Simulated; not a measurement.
Consider a 20-atom cell of (K,Li)NbO3 started in the perovskite structure, site fractions K 0.500, Li 0.500, short-range order +0.33 among the nearest mixed sites of the first mixed sublattice (0 is random, a negative value favours unlike neighbours), space group Pc at the end. Its start:

```yaml
crystal:
  lattice:
    - [3.98209, 3.95665, 0.02960]
    - [-3.97417, 3.94870, -0.05569]
    - [0.08622, -0.02512, 8.45102]
  atoms:
    - { symbol: K, position: [0.00662, 0.99624, 0.98584] }
    - { symbol: Li, position: [0.06601, 0.07974, 0.41824] }
    - { symbol: K, position: [0.49847, 0.49626, 0.98559] }
    - { symbol: Li, position: [0.41616, 0.56304, 0.41844] }
    - { symbol: Nb, position: [0.50941, 0.01379, 0.24695] }
    - { symbol: Nb, position: [0.50865, 0.98461, 0.72769] }
    - { symbol: Nb, position: [0.98440, 0.51546, 0.24731] }
    - { symbol: Nb, position: [0.01021, 0.48288, 0.72782] }
    - { symbol: O, position: [0.50821, 0.98780, 0.02836] }
    - { symbol: O, position: [0.48665, 0.98258, 0.51026] }
    - { symbol: O, position: [0.99716, 0.49997, 0.02889] }
    - { symbol: O, position: [0.03267, 0.46248, 0.50891] }
    - { symbol: O, position: [0.20894, 0.78222, 0.28303] }
    - { symbol: O, position: [0.25272, 0.73973, 0.76677] }
    - { symbol: O, position: [0.80302, 0.19551, 0.27591] }
    - { symbol: O, position: [0.75237, 0.24113, 0.76451] }
    - { symbol: O, position: [0.29190, 0.28041, 0.27392] }
    - { symbol: O, position: [0.25317, 0.23962, 0.77003] }
    - { symbol: O, position: [0.69665, 0.69410, 0.28118] }
    - { symbol: O, position: [0.75486, 0.73930, 0.75625] }
```

The numbers are results of PBE (plane waves to 420 eV, PAW), not measurements. Scalar-relativistic, without spin–orbit coupling; the runs are not spin-polarised; PBE gaps are too small against experiment. Its k-point mesh 4×4×3, Fermi–Dirac width 0.01 eV.

Question: Predict the alloy's volume, bond lengths and gap.

Answer: 
```
Item                                                                                                                                                                                                                                 Result
---------------------------------------------------------  --------------------------------------------------------------------------------------------------------------------------------------------------------------------------------
volume per atom                                                                                                                                                                                                                    13.99 Å³
Nb–O bonds (within 1.22 times the sum of covalent radii)                                                                                                                                       2.003 Å on average, from 1.792 to 2.512 (22)
K–Nb bonds (within 1.22 times the sum of covalent radii)                                                                                                                                       3.783 Å on average, from 3.712 to 3.853 (16)
K–O bonds (within 1.22 times the sum of covalent radii)                                                                                                                                        2.846 Å on average, from 2.742 to 2.940 (16)
Li–Nb bonds (within 1.22 times the sum of covalent radii)                                                                                                                                      3.279 Å on average, from 2.818 to 3.517 (12)
check of the structure type                                not passed: over a tenth of the atoms count other neighbours than the ideal type within 1.2 times their shortest bond (scaled by covalent radii), so no mixing enthalpy is given
PBE gap over the mesh and listed points off it                                                                                                                                                                                      1.66 eV
```
